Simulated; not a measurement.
Consider BaTe in the rock salt structure (space group Fm-3m, No. 225).

```xyz
2
Lattice="0.0000 3.5324 3.5324 3.5324 0.0000 3.5324 3.5324 3.5324 0.0000" Properties=species:S:1:pos:R:3 pbc="T T T"
Ba     0.0000     0.0000     0.0000
Te     3.5324     3.5324     3.5324
```

The values are results of DFT with PBE, PAW potentials and a 420 eV plane-wave cutoff, scalar-relativistic without spin-orbit coupling, not measurements.

Before the change:

Electron mass: 1.3 mₑ along k, 0.28 mₑ across (at X)
Width of the top valence band: 1.01 eV
Pressure: 0.00 GPa
Valley order: X along ⟨100⟩ 1.66 eV; Γ 2.87 eV

It is then changed as follows: every lattice vector is stretched by 2.96 %, atoms relaxed at fixed cell.

**Question.** What happens to the electron mass, width of the top valence band, pressure, mean gap deformation potential ΔEg/Δln V and valley order?

**Answer.** The electron mass changes from 1.3 mₑ along k, 0.28 mₑ across (at X) to 1.4 mₑ along k, 0.31 mₑ across (at X); the width of the top valence band shrinks by 0.14 eV (1.01 eV → 0.87 eV); the pressure goes from zero to -2.07 GPa; the mean gap deformation potential ΔEg/Δln V amounts to +1.6 eV; the valley order (the lowest conduction-band minima on the path, energy above the VBM, named in the base's zone) goes from X along ⟨100⟩ 1.66 eV; Γ 2.87 eV to X along ⟨100⟩ 1.80 eV; Γ 2.54 eV.

Spin-orbit coupling, missing from the scalar runs, can matter with Te. The cells carry an imposed strain or load. Masses are band curvatures over ±0.01 Å⁻¹ around the edge. Along k means along the line from Γ to the band edge. No phonon test of stability was made.
